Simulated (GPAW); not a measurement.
# Several settings converged on CdTe (R3m, 2 atoms in the cell)

```
CdTe
1.0
    0.00000     3.24972     3.24972
    3.24972     0.00000     3.24972
    3.24972     3.24972     0.00000
Cd Te
1 1
Direct
  0.00444   0.00444   0.00444
  0.25000   0.25000   0.25000
```

Base method: PBE, GPAW PAW datasets PBE (gpaw-data 1.0.1) (plane waves; GPAW 25.7.0).

Base settings: mode = pw; ecut = 600 eV; xc = PBE; kpts = 4 4 4; mesh shift (steps) = 0 0 0; occupations.name = fermi-dirac; occupations.width = 0.05 eV; nbands = -6; convergence.density = 1e-05 e/electron; convergence.bands = -4.

**The width of Fermi-Dirac smearing**

The mesh stays at the base's, so the ladder's end is converged at best in this setting alone.

Only quantities that move along the ladder and can be compared are tabulated.

```tsv
occupations.width	free energy less the last step's (meV/atom)	pressure (GPa)	largest difference of a force vector from the last step's (eV/Å)
1 eV	-440.87	4.81	0.022
0.5 eV	-47.83	2.62	0.006
0.2 eV	-2.15	2.14	0.001
0.1 eV	-0.14	2.07	0.000
0.02 eV	0.00	2.06	0.000
```

Widest occupations.width that holds the free energy within 5 meV/atom of the last step, with all finer ones: 0.2 eV; the step before is off by 48 meV/atom.

Widest occupations.width that holds the pressure within 0.5 GPa of the last step, with all finer ones: 0.2 eV; the step before is off by 0.56 GPa.

Widest occupations.width that holds the forces within 0.005 eV/Å of the last step, with all finer ones: 0.2 eV; the step before is off by 0.006 eV/Å.

**The setting conv density**

Moved along: convergence.energy, convergence.eigenstates.

The mesh stays at the base's, so the ladder's end is converged at best in this setting alone.

Only quantities that move along the ladder and can be compared are tabulated.

| convergence.density | pressure (GPa) | largest difference of a force vector from the last step's (eV/Å) |
|---|---|---|
| 0.01 e/electron | 2.06 | 0.021 |
| 0.001 e/electron | 1.76 | 0.002 |
| 0.0001 e/electron | 2.06 | 0.000 |
| 1e-05 e/electron | 2.06 | 0.000 |
| 1e-06 e/electron | 2.06 | 0.000 |
| 1e-07 e/electron | 2.06 | 0.000 |

Coarsest convergence.density that holds the forces within 0.01 eV/Å of the last step, with all finer ones: 0.001 e/electron; the step before is off by 0.021 eV/Å.

Coarsest convergence.density that holds the pressure within 0.1 GPa of the last step, with all finer ones: 0.0001 e/electron; the step before is off by 0.30 GPa.

On the base run: the starting cell has typed, rounded lattice constants, without a prior relaxation at this level. Its lattice was rescaled by up to half a per cent. One atom was moved a little off its site on purpose.
